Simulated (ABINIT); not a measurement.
```xyz
2
Lattice="1.9329 -1.9473 0.0000 1.9329 1.9473 0.0000 0.0000 0.0000 3.0901" Properties=species:S:1:pos:R:3 pbc="T T T"
Al     0.0000     0.0000     0.0000
Ni     1.9329     0.0000     1.5451
```

Computed with PBEsol, norm-conserving pseudopotentials (PseudoDojo nc-sr-04 PBEsol standard) (plane waves; ABINIT).

The set-up and first iterations of an ABINIT log for AlNi (Cmmm, 2 atoms in the cell):

```
 Symmetries : space group Cm m m (# 65); Bravais oC (1-face-center ortho.)

 -outvars: echo values of preprocessed input variables --------
            acell      1.8897261329E+00  1.8897261329E+00  1.8897261329E+00 Bohr
          dilatmx      1.08000000E+00
             ecut      2.40000000E+01 Hartree
           ecutsm      5.00000000E-01 Hartree
           ionmov           3
              ixc     -116133
         kptrlatt        4    0    0      0    4    0      0    0    4
          kptrlen      2.07396772E+01
            natom           2
            nband          16
            ngfft          27      27      30
             nkpt          21
            nstep          80
             nsym           8
            ntime          40
           ntypat           2
           occopt           7
          optcell           2
            rprim      1.9328790000E+00 -1.9473300000E+00  0.0000000000E+00
   [... lines left out ...]
             xred      0.0000000000E+00  0.0000000000E+00  0.0000000000E+00
                       5.0000000000E-01  5.0000000000E-01  5.0000000000E-01
            znucl       13.00000   28.00000

== DATASET  1 ==================================================================

 Real(R)+Recip(G) space primitive vectors, cartesian coordinates (Bohr,Bohr^-1):
 R(1)=  3.6526120 -3.6799204  0.0000000  G(1)=  0.1368883 -0.1358725  0.0000000
 R(2)=  3.6526120  3.6799204  0.0000000  G(2)=  0.1368883  0.1358725  0.0000000
 R(3)=  0.0000000  0.0000000  5.8395032  G(3)=  0.0000000  0.0000000  0.1712474
 Unit cell volume ucvol=  1.5698128E+02 bohr^3
 Angles (23,13,12)=  9.00000000E+01  9.00000000E+01  9.04267695E+01 degrees

 getcut: wavevector=  0.0000  0.0000  0.0000  ngfft=  27  27  30
         ecut(hartree)=     27.994   => boxcut(ratio)=   2.10547

12 -116133 2 -1 1876                          pspcod,pspxc,lmax,lloc,mmax
     nproj     2     2     2

12 -116133 2 -1 1356                          pspcod,pspxc,lmax,lloc,mmax
     nproj     2     2     2

   4.25394648E+02                                ecore*ucvol(ha*bohr**3)

_setup2: Arith. and geom. avg. npw (full set) are    1110.672    1110.664

=== [ionmov= 3] Broyden-Fletcher-Goldfard-Shanno method (forces,Tot energy)

--- Iteration: ( 1/40) Internal Cycle: (1/1)

---SELF-CONSISTENT-FIELD CONVERGENCE--------------------------------------------
--- !BeginCycle
solver: {iscf: 7, nstep: 80, nline: 4, wfoptalg: 0, }
tolerances: {tolvrs: 1.00E-11, }
...

     iter   Etot(hartree)      deltaE(h)  residm     vres2
 ETOT  1  -168.15606147085    -1.682E+02 5.435E-01 8.012E+02
 ETOT  2  -167.23318049391     9.229E-01 4.781E-02 3.988E+03
 ETOT  3  -168.77554097332    -1.542E+00 2.027E-01 4.567E+02
 ETOT  4  -168.95176350472    -1.762E-01 2.974E-03 6.459E+01
 ETOT  5  -168.98158266876    -2.982E-02 1.829E-03 1.779E-02
```

How does the run end?

The relaxation ended unconverged: it used up its 40 steps with the stress still above the tolerance. It gives no final result for the task that was set. The cutoff of 24 Ha is too low for the Ni potential, so the huge stress at the first step is mostly an artefact of the basis, and the small pressure at the end doesn't mark a true equilibrium cell. The log goes on:

```
   [... 4 lines left out ...]
 ETOT 10  -168.98159735738    -5.593E-07 2.087E-04 7.590E-07
 ETOT 11  -168.98159735723     1.492E-10 3.786E-04 9.827E-07
 ETOT 12  -168.98159735772    -4.913E-10 1.533E-04 2.730E-11
 ETOT 13  -168.98159735772     1.307E-12 2.215E-04 3.617E-12
 At SCF step   13       vres2   =  3.62E-12 < tolvrs=  1.00E-11 =>converged.

 Cartesian components of stress tensor (hartree/bohr^3)
  sigma(1 1)= -3.04531372E-04  sigma(3 2)=  0.00000000E+00
  sigma(2 2)= -3.89301382E-03  sigma(3 1)=  0.00000000E+00
  sigma(3 3)= -4.75013652E-03  sigma(2 1)=  0.00000000E+00

---OUTPUT-----------------------------------------------------------------------

 Cartesian coordinates (xcart) [bohr]
  0.00000000000000E+00  0.00000000000000E+00  0.00000000000000E+00
  3.65261195800587E+00  0.00000000000000E+00  2.91975159723309E+00
 Reduced coordinates (xred)
  0.00000000000000E+00  0.00000000000000E+00  0.00000000000000E+00
  5.00000000000000E-01  5.00000000000000E-01  5.00000000000000E-01
 Cartesian forces (fcart) [Ha/bohr]; max,rms= 0.00000E+00 0.00000E+00 (free atoms)
 -0.00000000000000E+00 -0.00000000000000E+00 -0.00000000000000E+00
 -0.00000000000000E+00 -0.00000000000000E+00 -0.00000000000000E+00
   [... lines left out ...]
 fconv : WARNING -
 Fermi (or HOMO) energy (hartree) =   0.46325   Average Vxc (hartree)=  -0.47771
   [... lines left out ...]
internal            : -1.68973483082508E+02
'-kT*entropy'       : -3.41252569038722E-04
total_energy        : -1.68973824335077E+02
total_energy_eV     : -4.59801159627398E+03
band_energy         : -1.48722619071489E+01
...

-Cartesian components of stress tensor (GPa)         [Pressure=  1.1967E-01 GPa]
- sigma(1 1)= -1.95842765E+00  sigma(3 2)=  0.00000000E+00
- sigma(2 2)=  9.26166919E-01  sigma(3 1)=  0.00000000E+00
- sigma(3 3)=  6.73236693E-01  sigma(2 1)=  0.00000000E+00

 Calculation completed.
```

The starting cell comes from a database of computed structures (which also holds hypothetical and non-ambient phases and stackings), without a prior relaxation at this level. Its lattice was rescaled by up to half a per cent.

The run was DFT, PBEsol, plane waves, norm-conserving pseudopotentials (PseudoDojo nc-sr-04 PBEsol standard). Main settings of its input:

```
setting                                   value
----------  -----------------------------------
pseudos                        [Al.upf, Ni.upf]
ecut                                      24 Ha
ixc                                     -116133
occopt                                        7
tsmear                            0.00367493 Ha
ngkpt                                     4 4 4
nshiftk                                       1
shiftk                                    0 0 0
ecutsm                                   0.5 Ha
potentials  PseudoDojo nc-sr-04 PBEsol standard
nband                                        16
kptopt                                        1
```
